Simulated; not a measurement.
Start from Ag₂O (space group Pn-3m, No. 224; a = 4.707 Å). Axes: x, y, z lie along the cube axes.

Structures relaxed with PBEsol (plane waves to 420 eV, PAW, without spin-orbit coupling).

Base:

Simulated powder pattern, Mo Kα, λ = 0.71073 Å (kinematic, ideal powder, no thermal factors, no anomalous dispersion; the 8 strongest lines at most, above 2 %, up to 2θ = 40°):

```
2θ (°)  I/Imax (%)    hkl
------  ----------  -----
15.03          100  (111)
17.37           44  (200)
24.66           42  (220)
29.00           44  (311)
30.32           11  (222)
35.16          6.5  (400)
38.43           17  (331)
39.47           14  (420)
```

It is then changed as follows: compressive biaxial strain of 2.40 % in the plane normal to [001], as in epitaxy on a mismatched substrate; the out-of-plane cell vector and the atoms relax.

After the change:

Simulated powder pattern, Mo Kα, λ = 0.71073 Å (kinematic, ideal powder, no thermal factors, no anomalous dispersion; the 8 strongest lines at most, above 2 %, up to 2θ = 40°):

```json
[
 {"2θ (°)": "15.06", "I/Imax (%)": "100", "hkl": "(111)"},
 {"2θ (°)": "16.59", "I/Imax (%)": "17", "hkl": "(002)"},
 {"2θ (°)": "17.80", "I/Imax (%)": "28", "hkl": "(200)"},
 {"2θ (°)": "24.43", "I/Imax (%)": "29", "hkl": "(202)"},
 {"2θ (°)": "25.28", "I/Imax (%)": "13", "hkl": "(220)"},
 {"2θ (°)": "28.07", "I/Imax (%)": "17", "hkl": "(113)"},
 {"2θ (°)": "29.55", "I/Imax (%)": "28", "hkl": "(311)"},
 {"2θ (°)": "38.13", "I/Imax (%)": "12", "hkl": "(313)"}
]
```

The indices refer to the base's conventional cell; one index is shown for lines that coincide. The space group is now P4_2/nnm (No. 134).

No phonon test of stability was made. No Hubbard U is applied, and correlation can decide whether such a compound is a metal. All final runs are without spin polarisation.

The program is a first-principles code.
